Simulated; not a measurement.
Response to strain in TlBiS2

Base system: TlBiS2 (space group R-3m, No. 166; a = 4.157 Å, c = 22.334 Å (hexagonal axes)). Axes: x lies along a and z along c of the hexagonal cell.

Strains are applied to the cell and any free atomic positions relax; under biaxial strain the out-of-plane vector relaxes too.

Method: PBE, PAW, 420 eV (scalar-relativistic without spin-orbit coupling).

Notes on the quantities. energy relative to the base: free energy F.

```tsv
biaxial strain, plane normal [001], relaxed out of plane (%)	energy relative to the base (meV/atom)
-3	11.9
-2.4	?
-1.8	4.2
-1.2	1.8
-0.6	0.5
0	0.0
```

Problem. Fit ΔE = Aε² + Bε³ (ε in %) to the rows shown and predict the withheld row.

Solution. Least squares on the printed values gives A = 1.25 and B = -0.026 meV/atom (largest residual 0.0 meV/atom); this predicts 7.5 meV/atom, and the run gives 7.6 meV/atom, in agreement.

Stability against distortions was not tested.
